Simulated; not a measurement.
Start of a relaxation of Ga(P,As) alloy cell Ga8AsP7 (zinc blende start), prepared with a machine-learned potential:

```xyz
32
Lattice="-5.5355 5.5355 5.5357 5.5355 -5.5355 5.5357 5.5357 5.5357 -5.5357" Properties=species:S:1:pos:R:3 pbc="T T T"
Ga     5.6020     2.8296    -2.8226
Ga     5.5357     0.0001     0.1184
Ga     5.5397    -2.7683     2.7759
Ga     2.7685     5.5316    -2.7598
Ga     0.0000     0.0000    -0.0122
Ga     2.7033     2.8324     0.0600
Ga     2.7672     0.0041     2.7759
Ga     5.5316     2.7685     2.7759
Ga     2.7638    -2.7717     5.5234
Ga     0.0001     5.5356    -0.0035
Ga    -0.0663     2.7062     2.7131
Ga     2.8296     5.6021     2.7131
Ga     0.0000     0.0000     5.5235
Ga     2.8324     2.7033     5.5957
Ga    -2.8294     5.4692     2.7131
Ga    -2.7638     2.7717     5.5234
P      1.3957    -1.3720     4.1555
P      6.9364     1.4009     1.4081
P      1.3726     4.1631    -1.3875
P     -1.3957     1.3720     4.1555
P      1.3761     1.3693     1.3835
P      4.1665     4.1597     1.3835
P      4.1631     1.3726     4.1482
P     -4.1635     4.1398     4.1555
P     -1.3917     4.1438     1.3604
P      1.3919     6.9275     1.3603
As     1.3957     4.1400     4.1487
P      4.1635    -4.1398     4.1555
P      1.3693     1.3761     6.9192
P      4.1597     4.1665    -4.1522
As     4.1400     1.3957    -1.3870
P      4.1349    -1.4007     1.4081
```

These are PBE (plane waves to 420 eV, PAW) values and carry that method's errors. No spin–orbit coupling. Its k-point mesh 3×3×3, Fermi–Dirac width 0.01 eV.

Held fixed: nothing of the cell; free forces relaxed under 0.03 eV/Å.

Problem. What does it relax into, and how much energy is released?

Solution. The energy falls by 0.057 eV, and the end has space group Fmm2, which the start had and the run cannot lower.

```xyz
32
Lattice="-5.5340 5.5340 5.5345 5.5340 -5.5340 5.5345 5.5345 5.5345 -5.5345" Properties=species:S:1:pos:R:3 pbc="T T T"
Ga     5.5783     2.8063    -2.7997
Ga     5.5343     0.0002     0.0774
Ga     5.5390    -2.7671     2.7752
Ga     2.7676     5.5295    -2.7593
Ga     0.0000     0.0000    -0.0120
Ga     2.7252     2.8093     0.0367
Ga     2.7669     0.0050     2.7752
Ga     5.5295     2.7676     2.7752
Ga     2.7619    -2.7721     5.5227
Ga     0.0002     5.5343    -0.0032
Ga    -0.0438     2.7282     2.7347
Ga     2.8063     5.5783     2.7347
Ga     0.0000     0.0000     5.5224
Ga     2.8093     2.7252     5.5712
Ga    -2.8058     5.4902     2.7347
Ga    -2.7619     2.7721     5.5227
P      1.3938    -1.3732     4.1506
P      6.9285     1.3945     1.4058
P      1.3738     4.1606    -1.3828
P     -1.3938     1.3732     4.1506
P      1.3729     1.3734     1.3833
P      4.1611     4.1616     1.3833
P      4.1606     1.3738     4.1517
P     -4.1608     4.1403     4.1506
P     -1.3943     4.1397     1.3620
P      1.3948     6.9288     1.3620
As     1.3934     4.1411     4.1497
P      4.1608    -4.1403     4.1506
P      1.3734     1.3729     6.9177
P      4.1616     4.1611    -4.1512
As     4.1411     1.3934    -1.3848
P      4.1400    -1.3940     1.4058
```
